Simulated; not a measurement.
Start of a relaxation of Hf-slab on MoS2 (a run towards one local minimum of the spacing) (MoS2 trigonal-prismatic (1H); facing atoms over hollows or bridges; layers strained to one cell):

```
CELL_PARAMETERS angstrom
      3.15398     0.00000     0.00000
     -1.57699     2.73143     0.00000
      0.00000     0.00000    31.52000
ATOMIC_POSITIONS crystal
  S  0.66667 0.33333 0.28553
  Mo 0.33333 0.66667 0.33503
  S  0.66667 0.33333 0.38452
  Hf 0.33333 0.66667 0.47652
  Hf 0.66667 0.33333 0.55584
  Hf 0.33333 0.66667 0.63515
  Hf 0.66667 0.33333 0.71447
```

Level of theory: PBE+D3(BJ) (plane waves to 420 eV, PAW). Spin–orbit coupling is left out; the runs are not spin-polarised. Its k-point mesh 15×15×1, Fermi–Dirac width 0.05 eV. A dipole correction is on.

Held fixed: the whole cell; x and y of atoms 6, 7 are held; free forces relaxed under 0.012 eV/Å.

Q: What does it relax into, and how much energy is released?

A: The energy falls by 1.004 eV, and the end has space group P3m1, which the start had and the run cannot lower; the largest move of an atom within the cell is 0.659 Å (S3).

```
CELL_PARAMETERS angstrom
      3.15398     0.00000     0.00000
     -1.57699     2.73143     0.00000
      0.00000     0.00000    31.52000
ATOMIC_POSITIONS crystal
  S  0.66667 0.33333 0.30241
  Mo 0.33333 0.66667 0.35145
  S  0.66667 0.33333 0.40544
  Hf 0.33333 0.66667 0.46226
  Hf 0.66667 0.33333 0.54145
  Hf 0.33333 0.66667 0.62431
  Hf 0.66667 0.33333 0.69974
```
